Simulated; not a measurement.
Base system: CdS in the zinc blende structure (space group F-43m, No. 216; a = 5.927 Å). Axes: x, y, z lie along the cube axes.

Computed with PBE, without spin-orbit coupling, earlier PAW set.

For the base:

- Valence-band top at Γ = 0.00, 0.00, 0.00 eV
- Band gap = 1.04 eV

It is then changed as follows: the symmetric strain tensor [-0.0106 -0.0058 0.0050; -0.0058 -0.0059 -0.0149; 0.0050 -0.0149 0.0124]; the atoms relax in the strained cell.

### Question
Estimate the effect on the valence-band top at Γ, stress, band gap and largest internal atomic displacement.

### Answer
The valence-band top at Γ (three highest levels, from the VBM) becomes 0.00, -0.03, -0.13 eV (base: 0.00, 0.00, 0.00 eV); the stress (xx, yy, zz, yz, xz, xy; compression positive) is (0.39, 0.31, -0.07, 0.77, -0.27, 0.32) GPa; the band gap falls by 0.05 eV, from 1.04 eV to 0.99 eV; the largest internal atomic displacement comes out as 0.020 Å.

Stability against distortions was not tested.
